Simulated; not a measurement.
# Response to strain in Mg2Sn

Take Mg₂Sn (space group Fm-3m, No. 225; a = 6.818 Å; relaxed with 0.1 eV smearing) as the base. Axes: x, y, z lie along the cube axes.

Strains are applied to the cell and any free atomic positions relax; under biaxial strain the out-of-plane vector relaxes too.

Calculations: PBE/PAW, no spin-orbit coupling.

Notes on the quantities. in-plane stress: mean in-plane stress (compression positive); energy relative to the base: free energy F.

```csv
variant,in-plane stress,energy relative to the base,out-of-plane strain
base,–,0 meV/atom,–
"biaxial strain −3.00 %, plane normal [001], relaxed out of plane",?,?,?
"biaxial strain −2.50 %, plane normal [001], relaxed out of plane",+2.1 GPa,+8.5 meV/atom,+1.82 %
"biaxial strain −2.00 %, plane normal [001], relaxed out of plane",+1.7 GPa,+5.3 meV/atom,+1.46 %
"biaxial strain −1.50 %, plane normal [001], relaxed out of plane",+1.2 GPa,+3.0 meV/atom,+1.09 %
"biaxial strain −0.50 %, plane normal [001], relaxed out of plane",+0.4 GPa,+0.3 meV/atom,+0.35 %
"biaxial strain +1.00 %, plane normal [001], relaxed out of plane",-0.7 GPa,+1.2 meV/atom,-0.74 %
"biaxial strain +1.50 %, plane normal [001], relaxed out of plane",-1.1 GPa,+2.7 meV/atom,-1.11 %
"biaxial strain +2.00 %, plane normal [001], relaxed out of plane",-1.4 GPa,+4.8 meV/atom,-1.49 %
"biaxial strain +3.00 %, plane normal [001], relaxed out of plane",-2.0 GPa,+10 meV/atom,-2.22 %
```

Q: Complete the table.

A: 
- biaxial strain −3.00 %, plane normal [001], relaxed out of plane, in-plane stress: +2.6 GPa
- biaxial strain −3.00 %, plane normal [001], relaxed out of plane, energy relative to the base: +12 meV/atom
- biaxial strain −3.00 %, plane normal [001], relaxed out of plane, out-of-plane strain: +2.20 %

No phonon test of stability was made.
